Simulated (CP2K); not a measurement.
```yaml
crystal:
  lattice:
    - [3.78799, 0.00000, 0.00000]
    - [1.89399, 3.28049, 0.00000]
    - [1.89399, 1.09350, 3.09288]
  atoms:
    - { symbol: Ga, position: [0.00528, 0.00528, 0.00528] }
    - { symbol: P, position: [0.25000, 0.25000, 0.25000] }
```

Method: PBE, GAPW, pob-TZVP-rev2 basis, all electrons, non-relativistic in CP2K.

The set-up and first iterations of a CP2K log for GaP (R3m, 2 atoms in the cell):

```
 GLOBAL| Method name                                                        CP2K
 GLOBAL| Project name                                                        run
 GLOBAL| Run type                                                   ENERGY_FORCE

 CELL| Volume [angstrom^3]:                                            38.433574
 CELL| Vector a [angstrom]:       3.788     0.000     0.000   |a| =     3.787988
 CELL| Vector b [angstrom]:       1.894     3.280     0.000   |b| =     3.787988
 CELL| Vector c [angstrom]:       1.894     1.093     3.093   |c| =     3.787988
 CELL| Angle (b,c), alpha [degree]:                                    59.999998
 CELL| Angle (a,c), beta  [degree]:                                    59.999998
 CELL| Angle (a,b), gamma [degree]:                                    60.000001
 CELL| Numerically orthorhombic:                                              NO
   [... lines left out ...]
 BRILLOUIN| K-point symmetry accuracy                               0.100000E-05
 BRILLOUIN| K-Point point group symmetrization                               OFF
 BRILLOUIN| Wavefunction type                                            COMPLEX
 BRILLOUIN| List of Kpoints [2 Pi/Bohr]                                       14
 BRILLOUIN| Number           Weight            X              Y              Z
 BRILLOUIN|     1           0.07407       -0.33333       -0.33333       -0.33333
 BRILLOUIN|     2           0.07407       -0.33333       -0.33333        0.00000
 BRILLOUIN|     3           0.07407       -0.33333       -0.33333        0.33333
   [... 11 lines left out ...]
 *******************************************************************************

 Extrapolation method: initial_guess

 Re-scaling the density matrix to get the right number of electrons
                  # Electrons              Trace(P)               Scaling factor
                           46                46.000                        1.000

 Number of electrons:                                                         46
 Number of occupied orbitals:                                                 23
 Number of molecular orbitals:                                                31

 Number of orbital functions:                                                 63
 Number of independent orbital functions:                                     63
 SCF WAVEFUNCTION OPTIMIZATION

  Step     Update method      Time    Convergence         Total energy    Change
     1 NoMix/Diag. 0.30E+00      -     2.61302063     -2266.1241111459 -2.27E+03
     2 Broy./Diag. 0.30E+00      -     0.10582131     -2266.7914584146 -6.67E-01
     3 Broy./Diag. 0.30E+00      -     0.07851186     -2266.2402220912  5.51E-01
     4 Broy./Diag. 0.30E+00      -     0.08421585     -2265.4110062972  8.29E-01
     5 Broy./Diag. 0.30E+00      -     0.11580287     -2266.2309201095 -8.20E-01
     6 Broy./Diag. 0.30E+00      -     0.15580227     -2264.8875354736  1.34E+00
```

Question: Will this run converge, and how will it end?

Answer: The run ended unconverged after 100 iterations. It gives no final result for the task that was set. The log goes on:

```
   [... 90 lines left out ...]
    97 Broy./Diag. 0.30E+00      -     5.79129298     -2293.7090373458 -5.92E+01
    98 Broy./Diag. 0.30E+00      -     5.79101326     -2234.5432758005  5.92E+01
    99 Broy./Diag. 0.30E+00      -     5.79101377     -2293.7067433713 -5.92E+01
   100 Broy./Diag. 0.30E+00      -     5.79073460     -2234.5409598566  5.92E+01
  Leaving inner SCF loop after reaching   100 steps.

  Overlap energy of the core charge distribution:               0.00000000902491
  Self energy of the core charge distribution:               -700.85895395249054
  Core Hamiltonian energy:                                  -1705.19161885570929
  Hartree energy:                                              67.35772119899595
  Exchange-correlation energy:                                -18.35408749605710

  GAPW| Exc from hard and soft atomic rho1:                   -85.41500717060399
  GAPW| local Eh = 1 center integrals:                        207.92098641021349
  Electronic entropic energy:                                  -0.00033331801234
  Fermi energy:                                                 0.61615271865599

  Total energy:                                             -2234.54095985662661
  Total energy (extrapolated to T->0):                      -2234.54079319762059

   [... lines left out ...]
 * /| |                                                                        *
 * / \                                                            qs_scf.F:702 *
 *******************************************************************************

 ===== Routine Calling Stack =====

            4 scf_env_do_scf
            3 qs_energies
            2 qs_forces
            1 CP2K
Abort(1) on node 0 (rank 0 in comm 0): application called MPI_Abort(MPI_COMM_WORLD, 1) - process 0
```

The starting cell has typed, rounded lattice constants, without a prior relaxation at this level. Its lattice was rescaled by up to half a per cent. One atom was moved a little off its site on purpose. For this run, on top of that: lattice scaled by 0.98. Values carry the incompleteness of an atom-centred basis.

The run was DFT PBE, GAPW, pob-TZVP-rev2 basis, all electrons, non-relativistic. Main settings of its input:

| key | value |
|---|---|
| CUTOFF | 400 Ry |
| REL_CUTOFF | 40 Ry |
| SMEAR/METHOD | FERMI_DIRAC |
| ELECTRONIC_TEMPERATURE | 232.09 K |
| KPOINTS/SCHEME | MONKHORST-PACK 3 3 3 |
| XC_FUNCTIONAL | PBE |
| Ga/BASIS_SET | pob-TZVP-rev2 |
| Ga/POTENTIAL | ALL |
| P/BASIS_SET | pob-TZVP-rev2 |
| P/POTENTIAL | ALL |
| METHOD | GAPW |
| EPS_DEFAULT | 1e-10 |
